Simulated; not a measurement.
Take Ta in the bcc (W type) structure (space group Im-3m, No. 229; a = 3.2819 Å) as the base.

Perturbation: cell and atoms relaxed at a pressure of 22.5 GPa.

Levels (PAW): PBEsol (420 eV, no spin-orbit coupling); PBEsol+SOC (420 eV, spin-orbit coupling included).

The geometry is relaxed with PBEsol.

- PBEsol pressure = 22.5 GPa

With PBEsol+SOC at the same geometry, the pressure decreases by 0.2 GPa, from 22.5 GPa to 22.3 GPa.

Single points use the geometry relaxed with PBEsol. Differences between runs with and without spin-orbit coupling are approximate. Load acts through the strain it causes; cell and atoms are relaxed under it. Stability against distortions was not tested. Competing high-pressure phases were not computed. The runs without spin-orbit coupling are not spin-polarised.
